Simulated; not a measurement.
## Pressure series in ZnCu2SnS4

Start from ZnCu₂SnS₄ (space group I-4, No. 82; a = 5.4685 Å, c = 10.9351 Å).

Cell and atoms are relaxed at each pressure.

Levels (PAW, earlier PAW set): PBE (420 eV, scalar-relativistic without spin-orbit coupling); r2SCAN (500 eV, scalar-relativistic without spin-orbit coupling).

The base cell above is that of PBE; each level relaxes its own structures.

```csv
case,"lattice parameter a, PBE","lattice parameter a, r2SCAN"
pressure 0.3 GPa,5.460 Å,5.407 Å
pressure 0.7 GPa,5.450 Å,5.398 Å
pressure 1.5 GPa,5.430 Å,5.380 Å
pressure 3 GPa,5.395 Å,5.349 Å
pressure 5 GPa,5.353 Å,5.311 Å
pressure 7.5 GPa,5.307 Å,5.269 Å
```

PBE lies above r2SCAN in every row, by 0.038 Å to 0.053 Å. They put the cases in the same order.

Load acts through the strain it causes; cell and atoms are relaxed under it. Stability against distortions was not tested. No other phases were tried under pressure. All final runs are without spin polarisation.
